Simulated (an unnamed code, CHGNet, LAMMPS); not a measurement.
## How well does each level of theory give the lattice parameter a of L1₀ (CuAu-type) CuAu?

Reference value: 2.8 Å (measured, temperature not stated, no zero-point or thermal correction; as tabulated in Nepal et al. (2019), arXiv:1905.09348).

```json
[
 {"level (code)": "Lennard-Jones jacobson2022 (LAMMPS)", "value (Å)": "2.826", "difference (%)": "+0.93"},
 {"level (code)": "CHGNet 0.3.0", "value (Å)": "2.918", "difference (%)": "+4.21"},
 {"level (code)": "LDA (unnamed code)", "value (Å)": "2.787", "difference (%)": "-0.46"},
 {"level (code)": "PBE (unnamed code)", "value (Å)": "2.863", "difference (%)": "+2.25"},
 {"level (code)": "PBE-D4 (unnamed code)", "value (Å)": "2.827", "difference (%)": "+0.96"},
 {"level (code)": "HSE06-D3(BJ) (unnamed code)", "value (Å)": "2.848", "difference (%)": "+1.71"},
 {"level (code)": "Hartree–Fock (unnamed code)", "value (Å)": "3.066", "difference (%)": "+9.50"}
]
```

Leaving aside Lennard-Jones jacobson2022 (doubt noted below): The reference's temperature isn't stated, so close values are not ranked against it. Off by more than 1.25 %, or 1.75 % on the side where a correction would as a rule narrow the miss (bounds picked here): Hartree–Fock (+9.50 %), CHGNet 0.3.0 (+4.21 %), PBE (+2.25 %), HSE06-D3(BJ) (+1.71 %).

The reference isn't brought to a static lattice, while the calculations are for one, so the differences are not the levels' errors alone.  Density-functional levels without +SOC have no spin–orbit coupling. Lennard-Jones jacobson2022: the pair parameters belong to the elements and are mixed by rule. HSE06-D3(BJ), Hartree–Fock: the run has no spin polarisation, so it can have missed a magnetic state. Cutoffs and k meshes differ between the levels. The unnamed code's density-functional and Hartree–Fock values are scalar-relativistic unless marked +SOC, with PAW data made under PBE.

Empirical potentials (Lennard-Jones jacobson2022) are fitted to chosen data: where that held the value shown, agreement is built in, and what lay outside the fit can be far off. Machine-learned potentials (CHGNet 0.3.0) are trained on DFT data: a solid inside that data is no test of them.

Differences are worked out from the printed values.

The unnamed code is an electronic-structure program.
